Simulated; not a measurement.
Consider this model of amorphous Mg15Al30O60.

```yaml
crystal:
  lattice:
    - [10.73491, -0.15069, -0.10492]
    - [-0.15069, 10.52558, -0.25442]
    - [-0.10492, -0.25442, 10.67281]
  atoms:
    - { symbol: Mg, position: [0.53247, 0.81726, 0.16550] }
    - { symbol: Mg, position: [0.55115, 0.43651, 0.21957] }
    - { symbol: Mg, position: [0.36982, 0.30702, 0.81424] }
    - { symbol: Mg, position: [0.84486, 0.70872, 0.06502] }
    - { symbol: Mg, position: [0.80916, 0.27192, 0.25140] }
    - { symbol: Mg, position: [0.06108, 0.80738, 0.36690] }
    - { symbol: Mg, position: [0.98616, 0.02053, 0.18557] }
    - { symbol: Mg, position: [0.10122, 0.70422, 0.86206] }
    - { symbol: Mg, position: [0.18879, 0.78489, 0.11123] }
    - { symbol: Mg, position: [0.19116, 0.07480, 0.93332] }
    - { symbol: Mg, position: [0.44984, 0.05836, 0.95775] }
    - { symbol: Mg, position: [0.38559, 0.35481, 0.49035] }
    - { symbol: Mg, position: [0.99712, 0.68097, 0.60625] }
    - { symbol: Mg, position: [0.58708, 0.41903, 0.69810] }
    - { symbol: Mg, position: [0.13250, 0.52438, 0.39119] }
    - { symbol: Al, position: [0.33119, 0.28206, 0.11189] }
    - { symbol: Al, position: [0.70208, 0.46959, 0.48577] }
    - { symbol: Al, position: [0.93313, 0.08393, 0.46507] }
    - { symbol: Al, position: [0.06844, 0.96525, 0.64918] }
    - { symbol: Al, position: [0.66419, 0.18584, 0.49795] }
    - { symbol: Al, position: [0.27116, 0.02170, 0.20753] }
    - { symbol: Al, position: [0.54588, 0.10528, 0.23332] }
    - { symbol: Al, position: [0.45328, 0.61494, 0.49920] }
    - { symbol: Al, position: [0.69782, 0.95245, 0.00320] }
    - { symbol: Al, position: [0.33200, 0.05689, 0.65874] }
    - { symbol: Al, position: [0.60448, 0.05046, 0.71261] }
    - { symbol: Al, position: [0.62073, 0.72372, 0.65852] }
    - { symbol: Al, position: [0.68716, 0.25961, 0.91430] }
    - { symbol: Al, position: [0.96903, 0.91929, 0.93583] }
    - { symbol: Al, position: [0.11639, 0.50737, 0.10801] }
    - { symbol: Al, position: [0.83112, 0.88222, 0.72062] }
    - { symbol: Al, position: [0.81524, 0.57370, 0.76555] }
    - { symbol: Al, position: [0.07891, 0.42809, 0.80951] }
    - { symbol: Al, position: [0.11398, 0.26718, 0.30448] }
    - { symbol: Al, position: [0.87177, 0.58032, 0.29110] }
    - { symbol: Al, position: [0.77499, 0.88567, 0.28279] }
    - { symbol: Al, position: [0.36537, 0.58197, 0.03739] }
    - { symbol: Al, position: [0.59970, 0.61870, 0.94212] }
    - { symbol: Al, position: [0.87175, 0.42769, 0.99993] }
    - { symbol: Al, position: [0.34224, 0.58314, 0.74463] }
    - { symbol: Al, position: [0.27555, 0.77693, 0.58638] }
    - { symbol: Al, position: [0.33369, 0.65853, 0.30437] }
    - { symbol: Al, position: [0.15029, 0.24650, 0.59046] }
    - { symbol: Al, position: [0.47928, 0.93036, 0.42900] }
    - { symbol: Al, position: [0.84608, 0.28565, 0.67702] }
    - { symbol: O, position: [0.78452, 0.44676, 0.63455] }
    - { symbol: O, position: [0.01399, 0.86245, 0.77949] }
    - { symbol: O, position: [0.64009, 0.60345, 0.77316] }
    - { symbol: O, position: [0.32460, 0.20747, 0.95957] }
    - { symbol: O, position: [0.75990, 0.45505, 0.33065] }
    - { symbol: O, position: [0.90283, 0.99437, 0.62070] }
    - { symbol: O, position: [0.10914, 0.82719, 0.54936] }
    - { symbol: O, position: [0.18127, 0.33669, 0.45340] }
    - { symbol: O, position: [0.09039, 0.09787, 0.52740] }
    - { symbol: O, position: [0.29220, 0.44220, 0.10436] }
    - { symbol: O, position: [0.91147, 0.94024, 0.36748] }
    - { symbol: O, position: [0.08659, 0.41050, 0.24167] }
    - { symbol: O, position: [0.82232, 0.71575, 0.67037] }
    - { symbol: O, position: [0.97148, 0.17682, 0.30305] }
    - { symbol: O, position: [0.03152, 0.05681, 0.00824] }
    - { symbol: O, position: [0.14275, 0.92461, 0.24650] }
    - { symbol: O, position: [0.24137, 0.44103, 0.78592] }
    - { symbol: O, position: [0.29436, 0.96780, 0.04829] }
    - { symbol: O, position: [0.81045, 0.95539, 0.13473] }
    - { symbol: O, position: [0.19448, 0.62321, 0.00060] }
    - { symbol: O, position: [0.67283, 0.17030, 0.32495] }
    - { symbol: O, position: [0.55794, 0.05496, 0.53308] }
    - { symbol: O, position: [0.66220, 0.88995, 0.68974] }
    - { symbol: O, position: [0.62588, 0.61489, 0.51692] }
    - { symbol: O, position: [0.64397, 0.77777, 0.01265] }
    - { symbol: O, position: [0.69463, 0.19204, 0.67884] }
    - { symbol: O, position: [0.45039, 0.05063, 0.77174] }
    - { symbol: O, position: [0.16729, 0.65330, 0.25428] }
    - { symbol: O, position: [0.48018, 0.25594, 0.18165] }
    - { symbol: O, position: [0.55224, 0.33588, 0.85310] }
    - { symbol: O, position: [0.27030, 0.63639, 0.47635] }
    - { symbol: O, position: [0.22813, 0.18825, 0.21054] }
    - { symbol: O, position: [0.53973, 0.54359, 0.07815] }
    - { symbol: O, position: [0.19233, 0.03731, 0.74654] }
    - { symbol: O, position: [0.58767, 0.34153, 0.50394] }
    - { symbol: O, position: [0.83919, 0.21756, 0.50967] }
    - { symbol: O, position: [0.79206, 0.56773, 0.93676] }
    - { symbol: O, position: [0.92925, 0.54281, 0.13632] }
    - { symbol: O, position: [0.55880, 0.00124, 0.09632] }
    - { symbol: O, position: [0.42737, 0.50845, 0.35208] }
    - { symbol: O, position: [0.40987, 0.02709, 0.30410] }
    - { symbol: O, position: [0.65307, 0.08972, 0.90178] }
    - { symbol: O, position: [0.34096, 0.93128, 0.54358] }
    - { symbol: O, position: [0.03878, 0.41128, 0.96977] }
    - { symbol: O, position: [0.44632, 0.76110, 0.39106] }
    - { symbol: O, position: [0.61972, 0.90964, 0.32027] }
    - { symbol: O, position: [0.37483, 0.71753, 0.15245] }
    - { symbol: O, position: [0.99135, 0.56612, 0.76357] }
    - { symbol: O, position: [0.42961, 0.61294, 0.88765] }
    - { symbol: O, position: [0.31534, 0.22410, 0.62798] }
    - { symbol: O, position: [0.22442, 0.69871, 0.72467] }
    - { symbol: O, position: [0.82652, 0.32942, 0.84457] }
    - { symbol: O, position: [0.81317, 0.91104, 0.88654] }
    - { symbol: O, position: [0.76197, 0.31571, 0.07071] }
    - { symbol: O, position: [0.42290, 0.48528, 0.62533] }
    - { symbol: O, position: [0.97406, 0.61705, 0.42428] }
    - { symbol: O, position: [0.02708, 0.30534, 0.69095] }
    - { symbol: O, position: [0.01131, 0.78645, 0.01843] }
    - { symbol: O, position: [0.80339, 0.72292, 0.24938] }
    - { symbol: O, position: [0.44830, 0.72432, 0.64127] }
```

Methods: PBE, scalar-relativistic without spin-orbit coupling; r2SCAN, scalar-relativistic without spin-orbit coupling. Neutral PBE cell, which sets geometry, pressure and energy: sampling: a 2×2×2 Γ-centred mesh; Fermi-Dirac width 0.02 eV; no spin polarisation.

Preparation: random packing, a CHGNet melt and quench, and a DFT relaxation. O atoms were pushed apart under 1.9 Å during the dynamics, to hinder bonds among them. The hot cell started wider than the set density and was brought back towards it in steps. It is the lowest in DFT energy of 4 quenches. It is a model cell: composition and starting density were chosen by hand, and all elements were melted together. No dispersion term was used. A short ab initio anneal came between quench and relaxation. Its density started from a set value of 2.94 and ended at 2.94 g/cm³. The simulated quench (nominally 160 K/ps over its main leg) is rapid and tends to freeze in more defects than a deposited or slowly cooled glass has. Values belong to this one cell and scatter from quench to quench. The volume was held where the preparation left it and the shape relaxed.

**Question.** Give the pressure, the energy against reference phases and the spacing of the highest filled and lowest empty levels.

**Answer.** 
* **Pressure on a 2×2×2 Γ-centred mesh**: -19.0 kbar
* **Largest force and stress component on that mesh (the relaxation ran on the zone centre alone)**: 0.02 eV/Å and 1.9 GPa
* **Energy relative to spinel MgAl2O4 (lowest mix at this level among the phases computed, not always the ambient ones)**: 0.173 eV/atom
* **Level gap on a 2×2×2 Γ-centred mesh (PBE)**: 3.16 eV
* **Level gap at the zone centre (PBE)**: 3.16 eV
* **Level gap at the zone centre (r2SCAN)**: 3.76 eV
* **Distance between the nearest levels spread over more than a fifth of the atoms or a third of the atoms of their main element (six at least) (PBE, zone centre)**: 3.83 eV

**Question.** At PBE and the zone centre, how localised are the states just below and above the Fermi level (participation number: the atoms over which a state spreads)?

**Answer.** The highest filled state is spread over 4.7 atoms' worth, largest on O90, with weights by element (charge in smoothed Voronoi cells) O 0.95, Al 0.03, Mg 0.01. The lowest empty state is spread over 86.8 atoms' worth, largest on Mg12, with weights by element (charge in smoothed Voronoi cells) O 0.56, Al 0.23, Mg 0.21.

At PBE the levels at the filled edge of the gap are localised (band-tail or defect states), and the nearest spread-out levels lie 3.8 eV apart at the zone centre.

Bonds are counted up to Mg-Mg 3.19 Å, Mg-Al 2.93 Å, Mg-O 2.46 Å, Al-Al 2.66 Å, Al-O 2.30 Å, O-O 1.58 Å. Two cations that share two anions don't count as bonded, nor two that share one unless they lie closer than Mg-Mg 3.10 Å, Mg-Al 2.85 Å, Al-Al 2.59 Å.
